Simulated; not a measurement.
(MgS)2/(ZnSe)10 zinc blende (110) superlattice on Ge (MgS held in this type, which need not be the stable form) (the substrate's cell is 0.3 % off cubic on its mesh, so the two in-plane strains differ)

A (110) superlattice of 2 layers of MgS and 10 of ZnSe (both in the zinc blende type), in-plane lattice that of Ge; the cell holds Mg2S2Zn10Se10 (MgS held in this type, which need not be the stable form); the substrate's cell, relaxed on its own mesh, departs from cubic by 0.3 %.

Computed with PBE (plane waves to 420 eV, PAW). Scalar-relativistic, without spin–orbit coupling; PBE gaps are too small against experiment. Its k-point mesh 6×4×1, Fermi–Dirac width 0.01 eV.

The period is 24.20 Å and the in-plane lattice vector is 4.078 Å. The strain of bulk MgS held on this lattice, in plane and along the normal is +1.20 and +0.92 %, then -0.86 %, the strain of bulk ZnSe held on this lattice, in plane and along the normal comes out as +0.59 and +0.31 %, then -0.29 % and the PBE gap of the superlattice over the mesh and listed points off it is 1.31 eV.

```xyz
24
Lattice="4.0776 0.0000 0.0000 0.0000 5.7506 0.0000 0.0000 0.0000 24.1955" Properties=species:S:1:pos:R:3 pbc="T T T"
Mg     0.0000     0.1504     0.0302
S      2.0388     1.5478    -0.0173
Mg     2.0388     3.0257     1.9661
S      0.0000     4.4232     2.0136
Zn     0.0000    -0.0188     3.9887
Se     2.0388     1.4140     4.0081
Zn     2.0388     2.8476     6.0312
Se     0.0000     4.2827     6.0111
Zn     0.0000    -0.0236     8.0347
Se     2.0388     1.4063     8.0491
Zn     2.0388     2.8533    10.0682
Se     0.0000     4.2832    10.0598
Zn     0.0000    -0.0229    12.0819
Se     2.0388     1.4073    12.0880
Zn     2.0388     2.8525    14.1100
Se     0.0000     4.2826    14.1038
Zn     0.0000    -0.0220    16.1236
Se     2.0388     1.4079    16.1321
Zn     2.0388     2.8518    18.1571
Se     0.0000     4.2816    18.1428
Zn     0.0000    -0.0278    20.1606
Se     2.0388     1.4074    20.1808
Zn     2.0388     2.8565    22.2032
Se     0.0000     4.2893    22.1837
```
